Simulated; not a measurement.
An input (PBEsol (PAW, without spin-orbit coupling)):

Input:
```yaml
crystal:
  lattice:
    - [4.0689710469, 0, 0]
    - [0, 4.0689710469, 0]
    - [0, 0, 4.0689710469]
  atoms:
    - { symbol: La, position: [0, 0, 0] }
    - { symbol: Re, position: [0.5, 0.5, 0.5] }
    - { symbol: N, position: [0, 0.5, 0.5] }
    - { symbol: N, position: [0.5, 0, 0.5] }
    - { symbol: N, position: [0.5, 0.5, 0] }
basis: { ecutwfc: 420, ecutrho_ratio: 4, xc_grid: 2, fft_grid_basis: typed }
kpoints: { mp_grid: { grid: [12, 12, 12] } }
hamiltonian:
  xc: pbesol
  dispersion: none
  pseudopotentials: { kind: paw }
scf: { occupations: { method: fermi_dirac, width: 0.05 }, convergence: { dr2_threshold: 0.0000000005 } }
relax: { f_tol: 0.005, max_steps: 50 }
output: { forces: true, stress: true }
checkpoint: { write: state.ck, write_every: 1000 }
```

Question: Which symmetry and how many k-points will the program report, and about how many plane waves at Γ?

Answer: Space group Pm-3m (ITA 221) with 48 operations, k-points 84 of 1728, and 1357 plane waves at Γ.

Question: And the final pressure?

Answer: -23.68 GPa (compression positive).

The cells carry an imposed strain or load. No phonon test of stability was made. All final runs are without spin polarisation. The cell was made from LaReN3 in the cubic perovskite structure (space group Pm-3m, No. 221; a cell from a computed database, its experimental status unchecked) by this change: isotropic strain +3.75 %. Many cubic perovskites are stable only at high temperature; tilts and polar distortions were not tested.
